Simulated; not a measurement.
Base system: La₂O₃ (space group P-3m1, No. 164; a = 3.940 Å, c = 6.188 Å).

Structures relaxed with Kohn–Sham DFT with the PBE functional, run with PAW and 420 eV plane waves, no spin-orbit coupling.

Base:

Simulated powder pattern, Cu Kα, λ = 1.54184 Å (kinematic, ideal powder, no thermal factors, no anomalous dispersion; the 14 strongest lines at most, above 2 %, up to 2θ = 90°):

```tsv
2θ (°)	I/Imax (%)	hkl
26.11	29	(100)
28.86	28	(002)
29.90	100	(011)
39.31	27	(012)
46.07	34	(110)
51.79	28	(103)
55.28	27	(112)
55.90	18	(201)
62.13	6.5	(202)
71.80	11	(023)
75.26	15	(121)
78.63	9.6	(114)
83.00	7.9	(105)
89.65	12	(213)
```

After one change:

Simulated powder pattern, Cu Kα, λ = 1.54184 Å (kinematic, ideal powder, no thermal factors, no anomalous dispersion; the 14 strongest lines at most, above 2 %, up to 2θ = 90°):

```tsv
2θ (°)	I/Imax (%)
22.64	59
26.54	100
27.54	30
35.94	83
39.75	72
48.08	20
48.43	20
49.04	37
54.65	23
61.98	22
64.38	17
69.67	22
76.19	12
89.57	17
```

What was done to the base?
A. x(S) = 0.667, 10 atoms, P2_1/m
B. x(S) = 0.833, 10 atoms, C2/m
C. x(S) = 0.667, 10 atoms, P3m1
D. x(S) = 0.667, 5 atoms, P-3m1

D, x(S) = 0.667, 5 atoms, P-3m1. Its volume per atom is 23.08 Å³ against 16.64 Å³, and its space group is P-3m1 (No. 164).

These are small ordered cells, not random alloys; other orderings at the same x differ. Stability against distortions was not tested. Under x(S) = 0.833, 10 atoms, C2/m the cell changed shape so far that it is another structure.
